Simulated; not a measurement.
## BeSe, response to strain

Start from BeSe in the zinc blende structure (space group F-43m, No. 216).

```xyz
2
Lattice="0.0000 2.5645 2.5645 2.5645 0.0000 2.5645 2.5645 2.5645 0.0000" Properties=species:S:1:pos:R:3 pbc="T T T"
Be     0.0000     0.0000     0.0000
Se     1.2822     1.2822     1.2822
```

Cartesian axes are those of the cell as printed.

Strains are applied to the cell and any free atomic positions relax; under biaxial strain the out-of-plane vector relaxes too.

The values are results of PBEsol (plane waves to 420 eV, PAW, without spin-orbit coupling), not measurements.

```tsv
biaxial strain, plane normal [001], relaxed out of plane (%)	out-of-plane strain (%)
0	0.00
0.5	?
1	-0.83
1.5	-1.25
2	-1.67
2.5	-2.10
3	-2.53
```

Question: Fit ε⊥ = −νε + γε² (strains in %) to the rows shown and predict the withheld row.

Answer: Least squares on the printed values gives ν = 0.82 (the biaxial Poisson response) and γ = -0.007 (largest residual 0.00 %); this predicts -0.41 %, and the run gives -0.41 %, in agreement.

No phonon test of stability was made.

The program is an electronic-structure code.
